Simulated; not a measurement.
# WO3: pressure series

Start from WO$_{3}$ (space group P6/mmm, No. 191; a = 7.442 Å, c = 3.826 Å).

Cell and atoms are relaxed at each pressure.

Calculations: PBE (PAW, scalar-relativistic without spin-orbit coupling).

Notes on the quantities. enthalpy: H = E + PV relative to the base's energy.

```csv
variant,width of the top valence band,density,enthalpy
base,1.07 eV,6.29 g/cm³,–
pressure −2 GPa,1.06 eV,6.22 g/cm³,-0.19 eV/atom
pressure −1 GPa,1.07 eV,6.26 g/cm³,-0.10 eV/atom
pressure 0.3 GPa,1.08 eV,6.30 g/cm³,+0.03 eV/atom
pressure 0.7 GPa,1.08 eV,6.32 g/cm³,+0.07 eV/atom
pressure 1.5 GPa,1.08 eV,6.35 g/cm³,+0.14 eV/atom
pressure 3 GPa,1.10 eV,6.40 g/cm³,+0.28 eV/atom
pressure 7.5 GPa,1.13 eV,6.55 g/cm³,+0.70 eV/atom
pressure 10 GPa,1.14 eV,6.63 g/cm³,+0.93 eV/atom
```

With W present, leaving out spin-orbit coupling can change the band edges. The levels and masses belong to the bands next to the band gap. Load acts through the strain it causes; cell and atoms are relaxed under it. Stability against distortions was not tested. Competing high-pressure phases were not computed.
